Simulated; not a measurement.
Start of a relaxation of Cd(S,Se) alloy cell Cd8S5Se3 (wurtzite start), prepared with a machine-learned potential:

```
CELL_PARAMETERS angstrom
      8.55285    -0.00026     0.00014
     -4.27665     7.40738     0.00000
      0.00022     0.00013    13.94864
ATOMIC_POSITIONS crystal
  Cd 0.15501 0.32754 0.00476
  Cd 0.15501 0.32746 0.50476
  Cd 0.15501 0.82746 0.00476
  Cd 0.15501 0.82754 0.50476
  Cd 0.67780 0.33890 0.00282
  Cd 0.67812 0.33906 0.49636
  Cd 0.67812 0.83906 0.99636
  Cd 0.67780 0.83890 0.50282
  Cd 0.33426 0.16713 0.24388
  Cd 0.32286 0.16143 0.74593
  Cd 0.32286 0.66143 0.24593
  Cd 0.33426 0.66713 0.74388
  Cd 0.83819 0.17762 0.25243
  Cd 0.83819 0.16058 0.75243
  Cd 0.83819 0.66058 0.25243
  Cd 0.83819 0.67762 0.75243
  S  0.16529 0.33135 0.18836
  S  0.16529 0.33394 0.68835
  S  0.16529 0.83394 0.18836
  S  0.16529 0.83135 0.68835
  S  0.66750 0.33375 0.18756
  Se 0.66935 0.33468 0.68823
  Se 0.66935 0.83468 0.18823
  S  0.66750 0.83375 0.68756
  Se 0.33297 0.16649 0.43621
  Se 0.33476 0.16738 0.93819
  Se 0.33476 0.66738 0.43819
  Se 0.33297 0.66649 0.93621
  S  0.83270 0.16503 0.43687
  S  0.83270 0.16767 0.93687
  S  0.83270 0.66767 0.43687
  S  0.83270 0.66503 0.93687
```

Level of theory: PBE (plane waves to 420 eV, PAW). Scalar-relativistic, without spin–orbit coupling. Its k-point mesh 4×4×2, Fermi–Dirac width 0.01 eV.

Held fixed: nothing of the cell; free forces relaxed under 0.03 eV/Å.

Question: What does it relax into, and how much energy is released?

Answer: The energy falls by 0.040 eV, and the end has space group Cm, which the start had and the run cannot lower.

```
CELL_PARAMETERS angstrom
      8.52997    -0.00002     0.00169
     -4.26500     7.38720     0.00000
      0.00276     0.00159    13.90236
ATOMIC_POSITIONS crystal
  Cd 0.15778 0.32961 0.00341
  Cd 0.15778 0.32817 0.50341
  Cd 0.15778 0.82817 0.00341
  Cd 0.15778 0.82961 0.50341
  Cd 0.67595 0.33798 0.00213
  Cd 0.67496 0.33748 0.49673
  Cd 0.67496 0.83748 0.99673
  Cd 0.67595 0.83798 0.50213
  Cd 0.33369 0.16684 0.24272
  Cd 0.32488 0.16244 0.74622
  Cd 0.32488 0.66244 0.24622
  Cd 0.33369 0.66684 0.74272
  Cd 0.83732 0.17466 0.25296
  Cd 0.83732 0.16266 0.75296
  Cd 0.83732 0.66266 0.25296
  Cd 0.83732 0.67466 0.75296
  S  0.16396 0.33209 0.18813
  S  0.16396 0.33187 0.68813
  S  0.16396 0.83187 0.18813
  S  0.16396 0.83209 0.68813
  S  0.66986 0.33493 0.18825
  Se 0.66903 0.33452 0.68838
  Se 0.66903 0.83452 0.18838
  S  0.66986 0.83493 0.68825
  Se 0.33284 0.16642 0.43512
  Se 0.33385 0.16693 0.93901
  Se 0.33385 0.66693 0.43901
  Se 0.33284 0.66642 0.93512
  S  0.83340 0.16606 0.43822
  S  0.83340 0.16734 0.93822
  S  0.83340 0.66734 0.43822
  S  0.83340 0.66606 0.93822
```
